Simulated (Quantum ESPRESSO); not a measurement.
Quantum ESPRESSO run on MgTe2MoW2Se2S2 (Cm, 10 atoms in the cell): self-consistent single point

Computed with PBEsol, GBRV 1.5 ultrasoft (PBESOL) pseudopotentials (plane waves; Quantum ESPRESSO 7.5).

Input:

```fortran
&control
 calculation = 'scf',
 outdir = './tmp/',
 pseudo_dir = './',
 tprnfor = .true.,
 tstress = .true.,
/
&system
 ibrav = 0,
 nat = 10,
 ntyp = 6,
 ecutwfc = 40,
 ecutrho = 320,
 occupations = 'smearing',
 smearing = 'fermi-dirac',
 degauss = 0.0036749,
/
&electrons
 conv_thr = 1.0e-11,
 mixing_beta = 0.4,
/
ATOMIC_SPECIES
Mg    24.3050  mg_pbesol_v1.4.uspp.F.UPF
Te   127.6000  te_pbesol_v1.uspp.F.UPF
Mo    95.9500  mo_pbesol_v1.uspp.F.UPF
W    183.8400  w_pbesol_v1.2.uspp.F.UPF
Se    78.9710  se_pbesol_v1.uspp.F.UPF
S     32.0600  s_pbesol_v1.4.uspp.F.UPF
ATOMIC_POSITIONS angstrom
Mg    3.8475442155    0.0000000000    8.3465034282
Te    3.7659316543    0.0000000000   19.7608804583
Te    3.7595272788    0.0000000000   23.5630516477
Mo    1.9149981005    0.0000000000    4.1549036357
W     1.8237918953    0.0000000000   21.6612171518
W     3.7940884807    0.0000000000   13.3701324095
Se    1.8556235077    0.0000000000   15.0371863916
Se    1.8535002411    0.0000000000   11.6933427122
S     3.8545531794    0.0000000000    2.6559779639
S     3.8527550974    0.0000000000    5.6628161213
K_POINTS automatic
9 9 1  0 0 0
CELL_PARAMETERS angstrom
   2.9084850000    -1.6789350000     0.0000000000
   2.9084850000     1.6789350000     0.0000000000
  -0.1976980000     0.0000000000    37.4450580000
```

Output (repeated stretches shortened):

```
     Message from routine setup:
     using ibrav=0 with symmetry is DISCOURAGED, use correct ibrav instead
     G-vector sticks info
     --------------------
     sticks:   dense  smooth     PW     G-vecs:    dense   smooth      PW
     Sum         889     439    151               238285    84305   15689

     bravais-lattice index     =            0
     lattice parameter (alat)  =       6.3462  a.u.
     unit-cell volume          =    2467.8674 (a.u.)^3
     number of atoms/cell      =           10
     number of atomic types    =            6
     number of electrons       =        88.00
     number of Kohn-Sham states=           53
     kinetic-energy cutoff     =      40.0000  Ry
     charge density cutoff     =     320.0000  Ry
     scf convergence threshold =      1.0E-11
     mixing beta               =       0.4000
     number of iterations used =            8  plain     mixing
     Exchange-correlation= SLA  PW   PSX  PSC
                           (   1   4  10   8   0   0   0)

     crystal axes: (cart. coord. in units of alat)
               a(1) = (   0.866061  -0.499938   0.000000 )
               a(2) = (   0.866061   0.499938   0.000000 )
               a(3) = (  -0.058869   0.000000  11.150039 )

     reciprocal axes: (cart. coord. in units 2 pi/alat)
               b(1) = (  0.577326 -1.000125  0.003048 )
               b(2) = (  0.577326  1.000125  0.003048 )
               b(3) = ( -0.000000  0.000000  0.089686 )

     ./mg_pbesol_v1.4.uspp.F.UPF
     Pseudo is Ultrasoft, Zval = 10.0
     Using radial grid of  821 points,  7 beta functions with:
     Q(r) pseudized with  8 coefficients,  rinner =    1.200   1.200   1.200
                                                       1.200   1.200

     ./te_pbesol_v1.uspp.F.UPF
     Pseudo is Ultrasoft + core correction, Zval =  6.0
     Using radial grid of  891 points,  5 beta functions with:
   [... lines left out ...]
         4        Mo     tau(   4) = (   0.5702302   0.0000000   1.2372083  )
         5        W      tau(   5) = (   0.5430717   0.0000000   6.4500746  )
         6        W      tau(   6) = (   1.1297682   0.0000000   3.9812329  )
         7        Se     tau(   7) = (   0.5525502   0.0000000   4.4776327  )
         8        Se     tau(   8) = (   0.5519180   0.0000000   3.4819342  )
         9        S      tau(   9) = (   1.1477728   0.0000000   0.7908723  )
        10        S      tau(  10) = (   1.1472374   0.0000000   1.6862204  )

     number of k points=    25  Fermi-Dirac smearing, width (Ry)=  0.0037
                       cart. coord. in units 2pi/alat
        k(    1) = (   0.0000000   0.0000000   0.0000000), wk =   0.0246914
        k(    2) = (   0.0641474   0.1111250   0.0003387), wk =   0.0987654
        k(    3) = (   0.1282947   0.2222500   0.0006774), wk =   0.0987654
   [... 22 lines left out ...]

     Dense  grid:   238285 G-vectors     FFT dimensions: (  40,  40, 405)

     Smooth grid:    84305 G-vectors     FFT dimensions: (  25,  25, 288)

     Initial potential from superposition of free atoms

     starting charge      87.4976, renormalised to      88.0000

     negative rho (up, down):  1.266E-01 0.000E+00
     Self-consistent Calculation

     iteration #  1     ecut=    40.00 Ry     beta= 0.40
     Davidson diagonalization with overlap
     ethr =  1.00E-02,  avg # of iterations =  5.7

     negative rho (up, down):  1.286E-01 0.000E+00

     total energy              =    -599.80758295 Ry
     estimated scf accuracy    <     271.14725593 Ry

     iteration #  2     ecut=    40.00 Ry     beta= 0.40
     Davidson diagonalization with overlap
     c_bands:  5 eigenvalues not converged
     c_bands:  5 eigenvalues not converged
     c_bands:  4 eigenvalues not converged
     c_bands:  5 eigenvalues not converged
     ethr =  1.00E-02,  avg # of iterations = 24.8

     negative rho (up, down):  1.264E-01 0.000E+00

     total energy              =    -682.35207841 Ry
     estimated scf accuracy    <   16722.00691070 Ry

     iteration #  3     ecut=    40.00 Ry     beta= 0.40
     Davidson diagonalization with overlap
     c_bands:  2 eigenvalues not converged
     c_bands:  1 eigenvalues not converged
     c_bands:  2 eigenvalues not converged
     c_bands:  1 eigenvalues not converged
     ethr =  1.00E-02,  avg # of iterations = 18.8

     negative rho (up, down):  1.234E-01 0.000E+00

     total energy              =    -725.25260792 Ry
     estimated scf accuracy    <    2619.67471398 Ry

   [... 37 blocks of this kind left out ...]

     iteration # 41     ecut=    40.00 Ry     beta= 0.40
     Davidson diagonalization with overlap
     ethr =  3.74E-13,  avg # of iterations =  2.2

     negative rho (up, down):  1.322E-01 0.000E+00

     total energy              =    -770.32280091 Ry
     estimated scf accuracy    <          1.7E-10 Ry

     iteration # 42     ecut=    40.00 Ry     beta= 0.40
     Davidson diagonalization with overlap
     ethr =  1.92E-13,  avg # of iterations =  2.3

     negative rho (up, down):  1.322E-01 0.000E+00
     End of self-consistent calculation

          k = 0.0000 0.0000 0.0000 ( 10533 PWs)   bands (ev):

   -71.6193 -70.8475 -69.8324 -57.7667 -38.5999 -38.5552 -38.5548 -35.0392
   -34.9566 -34.9562 -34.1493 -33.9249 -33.9246 -31.8177 -31.8177 -31.8061
   -11.3714 -10.8459 -10.1519  -9.6735  -9.4150  -8.6587  -2.8942  -2.6340
    -2.2122  -0.0728   0.0976   0.0987   0.8564   0.8590   0.9442   1.1918
     1.1948   1.2383   1.9322   1.9359   2.1827   2.5952   2.5971   2.8252
     3.0959   3.5740   3.5808   3.5820   5.3035   5.3071   5.7721   5.7759
     6.0055   6.0125   6.2087   6.2112   6.9585

          k = 0.0641 0.1111 0.0003 ( 10604 PWs)   bands (ev):

   -71.6192 -70.8467 -69.8315 -57.7645 -38.5998 -38.5566 -38.5552 -35.0351
   -34.9788 -34.9619 -34.1453 -33.9466 -33.9302 -31.8440 -31.8238 -31.8011
   -11.2023 -10.7058 -10.0670  -9.4588  -9.3587  -8.5035  -2.6774  -2.4747
    -1.9618  -0.2341  -0.0302   0.2437   0.3380   0.5473   0.9694   1.0191
     1.0651   1.1519   1.6545   1.8290   2.0734   2.3861   2.7815   2.8886
     3.0221   3.2876   3.3332   3.3609   5.0863   5.4329   5.4582   5.6475
     5.7105   5.7517   5.9815   6.3161   6.6921

   [... 23 blocks of this kind left out ...]

     the Fermi energy is     4.5221 ev

!    total energy              =    -770.32280091 Ry
     estimated scf accuracy    <          8.0E-12 Ry
     smearing contrib. (-TS)   =      -0.00124037 Ry
     internal energy E=F+TS    =    -770.32156055 Ry

     The total energy is F=E-TS. E is the sum of the following terms:
     one-electron contribution =   -4657.58064008 Ry
     hartree contribution      =    2337.53983701 Ry
     xc contribution           =    -222.08723747 Ry
     ewald contribution        =    1771.80648000 Ry

     convergence has been achieved in  42 iterations

     negative rho (up, down):  1.322E-01 0.000E+00

     Forces acting on atoms (cartesian axes, Ry/au):

     atom    1 type  1   force =     0.00012253    0.00000000   -0.00101791
     atom    2 type  2   force =    -0.00082807    0.00000000    0.01017350
     atom    3 type  2   force =     0.00081295    0.00000000   -0.01133357
     atom    4 type  3   force =    -0.00018222    0.00000000    0.00166959
     atom    5 type  4   force =     0.00001924    0.00000000    0.00043769
     atom    6 type  4   force =    -0.00044279    0.00000000   -0.00111745
     atom    7 type  5   force =    -0.00012536    0.00000000   -0.01668988
     atom    8 type  5   force =     0.00045557    0.00000000    0.01603816
     atom    9 type  6   force =    -0.00017523    0.00000000    0.01614808
     atom   10 type  6   force =     0.00034337    0.00000000   -0.01430821

     Total force =     0.035220     Total SCF correction =     0.000011

     negative rho (up, down):  1.322E-01 0.000E+00
          total   stress  (Ry/bohr**3)                   (kbar)     P=      -25.67
  -0.00018383   0.00000000   0.00000178          -27.04        0.00        0.26
   0.00000000  -0.00018315   0.00000000            0.00      -26.94        0.00
   0.00000178   0.00000000  -0.00015651            0.26        0.00      -23.02

   JOB DONE.
```

The run converged in 42 iterations.

The cell is a slab, not a bulk crystal: single layers of MoS2, WSe2 and WTe2 are stacked along the long axis, with Mg between the first two and a wide vacuum above the last. The printed pressure is averaged over a volume that includes this vacuum, so it isn't a bulk pressure. No dipole correction is set, though the two faces differ. The starting cell comes from a database of computed structures (which also holds hypothetical and non-ambient phases and stackings), without a prior relaxation at this level. Spin-orbit coupling is off. Spin polarisation is off.

Cost on one core of a shared machine: roughly 40 min.
